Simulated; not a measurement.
# Several settings converged on the (111) slab of Ir (cut from a parent of space group no. 225; 5 atoms in the cell)

```xyz
5
Lattice="2.7017 0.0000 0.0000 1.3509 2.3398 0.0000 0.0000 0.0000 22.8237" Properties=species:S:1:pos:R:3 pbc="T T T"
Ir     1.3509     0.7799     7.0000
Ir     2.7017     1.5598     9.2059
Ir     0.0000     0.0000    11.4118
Ir     1.3509     0.7799    13.6178
Ir     2.7017     1.5598    15.8237
```

Base method: PBE (plane waves, PAW).

Base settings: basis.ecutwfc = 420 eV; kpoints.mp_grid.grid = 13 13 1; hamiltonian.xc = pbe; hamiltonian.pseudopotentials = {kind: paw} (the program's default PAW files); scf.occupations.method = gaussian; scf.occupations.width = 0.1 eV.

The count of work is k-points × plane waves × bands × iterations; it is no time. 

**The vacuum**

The mesh stays at the base's, so the ladder's end is converged at best in this setting alone.

Only quantities that move along the ladder and can be compared are tabulated.

```csv
vacuum between outermost atoms (Å),free energy less the last step's (meV/atom),largest difference of a force vector from the last step's (eV/Å),count of work / last
3.0,-152.76,1.015,0.27
4.0,-18.70,0.185,0.33
5.0,-0.83,0.030,0.35
6.0,0.04,0.007,0.34
7.0,0.00,0.002,0.36
8.0,0.00,0.001,0.39
10.0,0.00,0.000,0.44
12.0,0.00,0.000,0.54
14.0,0.01,0.000,0.52
17.0,0.00,0.000,0.66
20.0,0.00,0.000,0.74
25.0,0.01,0.000,0.87
30.0,0.00,0.000,1.0
```

Smallest vacuum between outermost atoms (Å) that holds the forces within 0.02 eV/Å of the last step, with all finer ones: 6.0, at 0.34 of the last step's count of work; the step before is off by 0.030 eV/Å.

Smallest vacuum between outermost atoms (Å) that holds the free energy within 1 meV/atom of the last step, with all finer ones: 5.0, at 0.35 of the last step's count of work; the step before is off by 19 meV/atom.

**The plane-wave cutoff**

The mesh stays at the base's, so the ladder's end is converged at best in this setting alone.

Only quantities that move along the ladder and can be compared are tabulated.

```csv
basis.ecutwfc,free energy less the last step's (meV/atom),largest difference of a force vector from the last step's (eV/Å),count of work / last
210 eV,7374.90,0.360,0.14
250 eV,1621.25,0.406,0.17
295 eV,216.97,0.015,0.21
355 eV,9.15,0.001,0.26
420 eV,3.11,0.003,0.32
505 eV,0.58,0.001,0.40
630 eV,0.11,0.000,0.58
840 eV,0.00,0.000,1.0
```

Coarsest basis.ecutwfc that holds the forces within 0.005 eV/Å of the last step, with all finer ones: 355 eV, at 0.26 of the last step's count of work; the step before is off by 0.015 eV/Å.

Coarsest basis.ecutwfc that holds the free energy within 5 meV/atom of the last step, with all finer ones: 420 eV, at 0.32 of the last step's count of work; the step before is off by 9.1 meV/atom.

**The depth of the slab**

On a (111) slab of Ir (cut from a parent of space group no. 225; 1 atoms in the cell), and deeper slabs.

Surface energy = (E_slab − N e_bulk)/2A, with e_bulk from the bulk crystal on its finest mesh (680 k-points); errors per atom of slab and bulk, whose meshes differ, grow with N. The bulk cell stands at 14.9 GPa at this level, so the slab is strained in the plane.

The mesh stays at the base's, so the ladder's end is converged at best in this setting alone.

Only quantities that move along the ladder and can be compared are tabulated.

```tsv
atoms	unrelaxed surface energy (J/m²)	count of work / last
1	2.402	0.027
2	2.265	0.049
3	2.231	0.082
4	2.153	0.12
5	2.204	0.19
6	2.204	0.29
7	2.199	0.36
9	2.229	0.54
10	2.245	0.64
13	2.261	1.0
```

Smallest size that holds the unrelaxed surface energy within 0.1 J/m² of the last step, with all finer ones: 5, at 0.19 of the last step's count of work; the step before is off by 0.11 J/m².

On the base run: the starting cell has typed, rounded lattice constants, without a prior relaxation at this level. The slab is cut from that crystal, and its faces are unrelaxed. Its lattice was rescaled by up to half a per cent. Spin polarisation is off.

Left out of this page: 1 run of the series outside the window shown, repeating another row's setting, or not comparable.

Keys are those of the program.
